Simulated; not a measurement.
Li: energy against volume

Li (bcc, Im-3m, 20.268 Å³/atom at rest, cube axes along x, y and z) under an equal strain ε along all three axes. PBE in a plane-wave DFT program (PAW, default set), 420 eV, 27×27×27 Γ-centred mesh, Fermi-Dirac smearing 0.10 eV; ions are relaxed within the symmetry of each cell.

Here V stands for volume and E for E less E0.

| volume (Å³/atom) | E less E0 (meV/atom) | pressure (GPa) |
|---|---|---|
| 18.498 | ? | ? |
| 19.076 | 3.24 | 0.94 |
| 19.370 | 1.79 | 0.68 |
| 19.666 | 0.77 | 0.45 |
| 19.966 | 0.18 | 0.22 |
| 20.268 | 0.00 | 0.01 |
| 20.574 | 0.21 | -0.20 |
| 20.882 | 0.81 | -0.39 |
| 21.194 | 1.77 | -0.57 |
| 21.509 | 3.09 | -0.74 |

Task: Using the third-order Birch-Murnaghan form, a cubic in V^(-2/3), estimate the missing E at V = 18.498 from the other rows, showing the fit.

Result: With u = V^(-2/3) - 0.135, the rows have u = 0.005069, 0.003648, 0.002253, 0.000875, -0.000478, -0.001815, -0.003128, -0.004426, -0.005704. Least squares gives E = 0.018 + 91.0·u + 108868·u² - 268106·u³. Residuals (row less fit): -0.002, 0.004, -0.003, -0.001, 0.001, -0.003, 0.003, -0.001, -0.001; standard error 0.003 (degrees of freedom: 5). Its minimum lies at u = -0.000417, so V0 = (0.134583)^(-3/2) = 20.25. There d²E/du² = 218400 and d³E/du³ = -1609000, so B0 = (4/9) × 20.25^(-7/3) × 218400 × 0.160218 = 13.9 GPa (the last factor turns the table's units into GPa). At the withheld row, u = 0.007972, so E = 0.018 + 91.0 × 0.007972 + 108868 × 0.007972² - 268106 × 0.007972³ = 7.526 meV/atom. The calculation gives 7.53 meV/atom, which the fit meets to the printed digits. The row lies outside the fitted rows, so this is an extrapolation. The fitted rows scatter only by rounding.

In a metal these values are sensitive to mesh and smearing; energies are taken to zero smearing, stresses follow the free energy. Other structures, which can take over under pressure, weren't tried. Rows are the converged runs of the series near zero and its far end; series whose fitted rows scatter by over a few per cent of the range, as at a crossing or softening among them, aren't shown in this form.
